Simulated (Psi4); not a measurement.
Psi4 1.11, PBE/def2-svp: Sr(F)(Cl)(dme) (C[O]1CC[O](C)->[Sr]<-1([F])[Cl]), 19 atoms. The geometry is a generated start, not checked to be a minimum at this level.

```yaml
task: gradient
method: pbe
basis: def2-svp
memory: 7 GB
scf_type: df (default)
guess: auto, which took SAD (default)
diis_max_vecs: 10 (default)
scf_initial_accelerator: adiis (default)
e_convergence: 1e-08 (default)
d_convergence: 1e-08 (default)
effective_core_potentials: those of the basis set, past Kr
basis functions (reference run): 189
grid points (reference run): 3367672
```

```xyz
19

Sr    -0.9421    -1.3531     1.2868
F      0.2313    -2.1681    -0.0953
Cl    -3.3822    -2.0565     0.9376
C     -1.7834    -0.2548    -1.6503
O     -1.2397     0.3317    -0.4825
C      0.0509     0.8531    -0.7017
C      0.5738     1.3723     0.6340
O      0.8596     0.3445     1.5535
C      2.1234    -0.2649     1.3455
H     -2.7716    -0.6274    -1.3806
H     -1.1608    -1.0930    -1.9845
H     -1.8678     0.4925    -2.4482
H      0.0056     1.6798    -1.4277
H      0.7091     0.0646    -1.0892
H     -0.2150     1.9789     1.0932
H      1.4626     1.9963     0.4740
H      2.1548    -0.8255     0.4104
H      2.2742    -0.9597     2.1694
H      2.9172     0.4893     1.3556
```
Charge 0, spin multiplicity 1.

Differences are taken against the run with dft_radial_points = 200, dft_spherical_points = 974, dft_pruning_scheme = none (default); no run here is proven converged. One run each, on a shared machine, so no times are given.

Settings tried, all else as in the reference:
- dft_radial_points = 150, dft_spherical_points = 770
- dft_radial_points = 75 (default), dft_spherical_points = 434
- dft_radial_points = 50, dft_spherical_points = 194
- dft_radial_points = 75 (default), dft_spherical_points = 302 (default)
- dft_radial_points = 75 (default), dft_spherical_points = 302 (default), dft_pruning_scheme = treutler
- dft_radial_points = 35, dft_spherical_points = 110
- dft_radial_points = 99, dft_spherical_points = 590, dft_pruning_scheme = treutler
- dft_radial_points = 99, dft_spherical_points = 590
- dft_radial_points = 75 (default), dft_spherical_points = 302 (default), dft_pruning_scheme = robust
- dft_radial_points = 25, dft_spherical_points = 50

### Question
Which settings reproduce the reference to 10 meV/atom in energy, 100 meV/Å in forces (largest component)?

### Answer
Within it: dft_radial_points = 150, dft_spherical_points = 770; dft_radial_points = 99, dft_spherical_points = 590; dft_radial_points = 99, dft_spherical_points = 590, dft_pruning_scheme = treutler; dft_radial_points = 75 (default), dft_spherical_points = 434; dft_radial_points = 75 (default), dft_spherical_points = 302 (default), dft_pruning_scheme = robust; dft_radial_points = 75 (default), dft_spherical_points = 302 (default); dft_radial_points = 75 (default), dft_spherical_points = 302 (default), dft_pruning_scheme = treutler; dft_radial_points = 50, dft_spherical_points = 194. At the edge (between 0.75 and 1.33 times the tolerance): dft_radial_points = 35, dft_spherical_points = 110. Outside: dft_radial_points = 25, dft_spherical_points = 50.

```csv
setting,grid points,energy against the reference,difference in forces (largest component)
the reference,3367672,—,—
"dft_radial_points = 150, dft_spherical_points = 770",2009707,−0.0052 meV/atom,5.2 meV/Å
"dft_radial_points = 99, dft_spherical_points = 590",1020842,+0.012 meV/atom,11 meV/Å
"dft_radial_points = 99, dft_spherical_points = 590, dft_pruning_scheme = treutler",546472,+0.019 meV/atom,11 meV/Å
"dft_radial_points = 75 (default), dft_spherical_points = 434",571716,−0.0037 meV/atom,13 meV/Å
"dft_radial_points = 75 (default), dft_spherical_points = 302 (default), dft_pruning_scheme = robust",276960,−0.072 meV/atom,24 meV/Å
"dft_radial_points = 75 (default), dft_spherical_points = 302 (default)",398164,−0.072 meV/atom,24 meV/Å
"dft_radial_points = 75 (default), dft_spherical_points = 302 (default), dft_pruning_scheme = treutler",224688,−0.067 meV/atom,24 meV/Å
"dft_radial_points = 50, dft_spherical_points = 194",173407,+0.60 meV/atom,68 meV/Å
"dft_radial_points = 35, dft_spherical_points = 110",69067,−3.5 meV/atom,100 meV/Å
"dft_radial_points = 25, dft_spherical_points = 50",22495,+71 meV/atom,3500 meV/Å
```

Total energies are compared; such shifts often cancel in part in energy differences. The gradients leave out the derivatives of the grid weights. Also tried and not ranked: dft_radial_points = 99, dft_spherical_points = 590, dft_pruning_scheme = robust (same energy as a listed run). The tolerance is a choice made for this comparison.
